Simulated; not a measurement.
The reference is ZrO₂ (space group P4_2/nmc, No. 137; a = 3.5844 Å, c = 5.1771 Å).

Levels (PAW): PBEsol (420 eV, without spin-orbit coupling); r2SCAN (500 eV, no SOC).

The geometry is relaxed with PBEsol.

```
Quantity                       Value
--------------------------  --------
PBEsol pressure             0.0 kbar
PBEsol band gap              4.00 eV
PBEsol smallest direct gap   4.12 eV
```

With r2SCAN at the same geometry, the pressure goes from zero to 35.9 kbar; the band gap rises by 0.61 eV, from 4.00 eV to 4.61 eV; the smallest direct gap goes up by 0.61 eV to 4.73 eV.

Single points use the geometry relaxed with PBEsol. Their cutoffs differ, which shifts pressures a little. No phonon test of stability was made. This is not the structure that ZrO2 has at room temperature and ambient pressure.
